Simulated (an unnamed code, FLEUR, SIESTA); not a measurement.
## One structure in several programs: Ti₄CN₃ (R-3m, 8 atoms in the cell)

Self-consistent single point.

```xyz
8
Lattice="1.5411 0.8898 10.0832 -1.5411 0.8898 10.0832 0.0000 -1.7795 10.0832" Properties=species:S:1:pos:R:3 pbc="T T T"
Ti     0.0000     0.0000    18.9254
Ti     0.0000     0.0000    11.3241
Ti     0.0000     0.0000    26.4588
Ti     0.0000     0.0000     3.7907
C      0.0000     0.0000    15.1248
N      0.0000     0.0000    22.6519
N      0.0000     0.0000     7.5976
N      0.0000     0.0000     0.0000
```

All programs got the same cell, k-point mesh and kind of occupations (in the unnamed code's words: kpoints.mp_grid.grid = 6 6 6; scf.occupations.method = fermi_dirac; scf.occupations.width = 0.05 eV); potentials, basis and cutoffs are each program's usual ones.

```json
[
 {"code": "SIESTA", "model": "GGA PBEsol, numerical atomic orbitals DZP, PseudoDojo PBEsol standard norm-conserving potentials (rewritten from UPF to PSML)", "pressure (GPa)": "-24.14", "largest force (eV/Å)": "0.109", "k-points": "132", "cutoff": "grid 350 Ry"},
 {"code": "FLEUR", "model": "PBEsol, all-electron FLAPW (FLEUR), scalar-relativistic valence", "pressure (GPa)": "–", "largest force (eV/Å)": "0.111", "k-points": "32", "cutoff": "Kmax 4.4 1/bohr"},
 {"code": "unnamed code", "model": "PBEsol, PAW files made with PBE", "pressure (GPa)": "-22.92", "largest force (eV/Å)": "0.111", "k-points": "32", "cutoff": "default"}
]
```

Size of the force on each atom (eV/Å): Sizes of forces hide their directions.

```tsv
code	Ti1	Ti2	Ti3	Ti4	C5	N6	N7	N8
SIESTA	0.109	0.109	0.017	0.017	0.000	0.010	0.010	0.000
FLEUR	0.111	0.111	0.005	0.005	0.000	0.003	0.003	0.000
unnamed code	0.111	0.111	0.009	0.009	0.000	0.008	0.008	0.000
```

A dash marks a value that a program does not give, or that is left out as unsure.

The spread over the programs that give each value: pressure within 1.22 GPa; largest force within 0.002 eV/Å.

The starting cell comes from a database of computed structures (which also holds hypothetical and non-ambient phases and stackings), without a prior relaxation at this level. Its lattice was rescaled by a random factor within 2.5 % of one. On the unnamed code's run: Spin polarisation is off; with an odd number of electrons in the cell that forces a metal, and a magnetic state may lie lower. In the base run, with a pressure of about -23 GPa the cell is away from its equilibrium volume at this level. Without a gap this mesh is coarse (it stands for a supercell whose shortest vector is 18 Å).

### Question
Why do the programs differ, and what cannot be compared?

### Answer
Differences of this kind can come from the potentials, where these differ, and from what each basis and cutoff leave unconverged. The zero of total energies and Fermi levels follows the potentials and each program's conventions, so they are not compared here. SIESTA uses small atom-centred bases, whose incompleteness enters pressures, forces and empty levels differently from a plane-wave cutoff. FLEUR treats all electrons, but the usual bases taken here (sphere radii, linearisation, local orbitals, empty states) were not tested for convergence, so the values are no reference for the others. The unnamed code's pressure is given at a fixed set of plane waves, as the other plane-wave codes print theirs; with its correction for the finite basis it is -22.61 GPa (the shift of 0.31 GPa shows how far the cutoff is from converged). The programs reduce the same mesh by symmetry to different extents, which changes the work and not the result.

The shared mesh is coarse (it stands for a supercell whose shortest vector is 18 Å), so the values are not converged in it.

Left out of this page: Quantum ESPRESSO, ABINIT and GPAW (stopped by limits of time or memory).

The unnamed code is a first-principles code.

Keys are those of the unnamed code.
